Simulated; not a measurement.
A computed series for BAs: pressure series

Take BAs in the zinc blende structure (space group F-43m, No. 216) as the base.

```yaml
crystal:
  lattice:
    - [0.00000, 2.38393, 2.38393]
    - [2.38393, 0.00000, 2.38393]
    - [2.38393, 2.38393, 0.00000]
  atoms:
    - { symbol: As, position: [0.75000, 0.75000, 0.75000] }
    - { symbol: B, position: [0.00000, 0.00000, 0.00000] }
```

Cell and atoms are relaxed at each pressure.

Computed with PBEsol (plane waves to 420 eV, PAW, no spin-orbit coupling).

Notes on the quantities. enthalpy: H = E + PV relative to the base's energy.

| case | smallest direct gap | lattice parameter a | enthalpy | band gap |
|---|---|---|---|---|
| base | 3.25 eV | 476.8 pm | – | 1.08 eV |
| pressure −2 GPa | 3.23 eV | 479.1 pm | -0.17 eV/atom | 1.10 eV |
| pressure −1 GPa | 3.24 eV | 477.9 pm | -0.08 eV/atom | 1.09 eV |
| pressure 0.9 GPa | 3.26 eV | 475.8 pm | +0.08 eV/atom | 1.08 eV |
| pressure 2.1 GPa | 3.27 eV | 474.5 pm | +0.18 eV/atom | 1.07 eV |
| pressure 4.5 GPa | ? | 472.0 pm | +0.37 eV/atom | 1.05 eV |
| pressure 9 GPa | ? | 467.8 pm | +0.74 eV/atom | 1.03 eV |
| pressure 15 GPa | 3.37 eV | 462.8 pm | +1.21 eV/atom | 0.99 eV |
| pressure 22.5 GPa | 3.42 eV | 457.4 pm | +1.78 eV/atom | 0.95 eV |
| pressure 30 GPa | 3.47 eV | 452.6 pm | +2.33 eV/atom | 0.92 eV |

Problem. Complete the table.

Solution. 
- pressure 4.5 GPa, smallest direct gap: 3.29 eV
- pressure 9 GPa, smallest direct gap: 3.32 eV

Load acts through the strain it causes; cell and atoms are relaxed under it. No phonon test of stability was made. Competing high-pressure phases were not computed.

The program is a quantum-chemistry and plane-wave code.
